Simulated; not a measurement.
# N on the 1x1 (10-10) surface of wurtzite ZnO (cut with top plane O + Zn), one in a 2x1 cell, started at the site 'top O'

Computed with r2SCAN, at the PBE geometry and the start's symmetry (plane waves to 500 eV, PAW).

Set-up: 33 atoms, 9.4 Å thick at the start under the adsorbate (thin: gaps and levels are the slab's own); mesh 3x4x1; 0.01 eV smearing; dipole correction on; single point; on the structure that PBE left under its start's symmetry; spin-polarised, ending with about 1.2 μB a cell, a value that depends on the mesh; orders that need a larger cell were not tried, no spin-orbit, no U, no dispersion correction. The slab shows no gap on its mesh. The program's check for a lower electronic state was not made. At the end it is bonded to O + Zn. In PBE it is, or lies within 0.03 eV of, the lowest of the starts that converged; the order may differ at this level.

```
Property                                                                                                                                                        Value
----------------------------------------------------------------------------------------------------------------------  ---------------------------------------------
energy of the end state, in which the adsorbate broke or entered a bond of the host, against ½ N2(g) at the same level                                        3.63 eV
work function of the top face                                                                                                                                 5.13 eV
change of the step from the bottom to the top vacuum level, against the clean slab                                                                            0.45 eV
height of the binding atom over the mean of the host atoms within 0.3 Å of the top one                                                                        1.049 Å
note                                                                                                                    the adsorbate left its starting site by 0.5 Å
cost                                                                                                                            about 6 core-minutes (a rough figure)
```

A negative adsorption energy means that the adsorbate is more stable on the surface than in its reference.
